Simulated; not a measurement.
Results of r²SCAN+rVV10 (plane waves, PAW) for antifluorite Rb₂S.

Settings: plane-wave cutoff 560 eV, 8×8×8 k mesh, Fermi–Dirac smearing 0.01 eV, scalar-relativistic PAW data made under PBE.

Cell (relaxed at this level):

Rb2S has the cubic space group Fm-3m (No. 225), the anti-fluorite structure, Pearson symbol cF12. Lattice parameters: a = 7.706 Å, b = 7.706 Å, c = 7.706 Å, α = 90.00°, β = 90.00°, γ = 90.00°. Rb on 8c is surrounded by 4 S at 3.337 Å (tetrahedral). S on 4a sees 8 Rb at 3.337 Å (cubic). (Neighbours: up to the widest gap in distance over summed covalent radii, below 1.35, at either atom; cation-cation and far metal-metal contacts left out.)
(The calculation used a cell of 3 atoms; values per cell refer to that cell.)

### Question
What does this level give for the band gap?

### Answer

- band gap = 2.28 eV (on the SCF k mesh)

Spin–orbit coupling is not included.

Static lattice: no zero-point or thermal effects.
